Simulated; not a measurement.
Given:

```yaml
crystal:
  lattice:
    - [0.00000, 5.73845, 5.53646]
    - [5.73845, 0.00000, 5.53646]
    - [5.73845, 5.73845, 0.00000]
  atoms:
    - { symbol: Cs, position: [0.25000, 0.25000, 0.25000] }
    - { symbol: Cs, position: [0.75000, 0.75000, 0.75000] }
    - { symbol: Ag, position: [0.50000, 0.50000, 0.50000] }
    - { symbol: Bi, position: [0.00000, 0.00000, 0.00000] }
    - { symbol: Br, position: [0.74977, 0.25023, 0.25023] }
    - { symbol: Br, position: [0.25023, 0.74977, 0.74977] }
    - { symbol: Br, position: [0.25023, 0.74977, 0.25023] }
    - { symbol: Br, position: [0.74977, 0.25023, 0.74977] }
    - { symbol: Br, position: [0.25631, 0.25631, 0.74369] }
    - { symbol: Br, position: [0.74369, 0.74369, 0.25631] }
```

No spin polarisation.

The values are results of plane-wave PAW DFT at the PBE level (unnamed code 420 eV), no spin-orbit coupling, earlier PAW set, not measurements. Settings: 5×5×5 k-points, 0.05 eV Fermi–Dirac smearing.

**Question.** Predict the gap character, band gap and pressure.

**Answer.** 
- Gap character: indirect, M → N
- Band gap: 1.13 eV
- Pressure (mean of the normal stresses, compression positive): 0.91 GPa

With Bi present, leaving out spin-orbit coupling can change the band edges. The cells carry an imposed strain or load. Whether these cells are dynamically stable was not tested. The cell was made from Cs2AgBiBr6 (space group Fm-3m, No. 225) by this change: uniaxial strain ε_zz = −3.52 %.
